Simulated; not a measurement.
The starting structures come from a database of crystals and need not be the phases stable at ambient conditions.

 Where the default PAW files enter, the runs use the earlier of the program's two default sets.

**Evanescent states of Ba2MgWO6 (Fm-3m, not sure to be the ambient phase, 10 atoms a cell, 14.0 Å³ an atom, -9 GPa at this level) along the normal of (001)**

All values below come from PBEsol (plane waves, PAW).

No gap correction and no spin-orbit coupling.

Energies count from the valence-band top; κ is the least over a 6×6 mesh across the current.

```
E (eV)  κ (1/Å)  where
------  -------  -----
0.07      0.141      Γ
0.21      0.232      Γ
0.35      0.283      Γ
0.49      0.305      Γ
0.63          …      Γ
0.77          …      Γ
0.91          …      Γ
1.05          …      Γ
1.19          …      Γ
1.33          …      Γ
1.47          …      Γ
1.61          …  off Γ
1.75          …  off Γ
1.89          …  off Γ
2.03          …  off Γ
2.17      0.307  off Γ
2.31      0.274  off Γ
2.45      0.230  off Γ
2.59      0.166  off Γ
```

Q: Complete the blanks.

A: 
- 0.63, κ (1/Å): 0.323
- 0.77, κ (1/Å): 0.339
- 0.91, κ (1/Å): 0.353
- 1.05, κ (1/Å): 0.365
- 1.19, κ (1/Å): 0.375
- 1.33, κ (1/Å): 0.384
- 1.47, κ (1/Å): 0.391
- 1.61, κ (1/Å): 0.384
- 1.75, κ (1/Å): 0.371
- 1.89, κ (1/Å): 0.354
- 2.03, κ (1/Å): 0.333
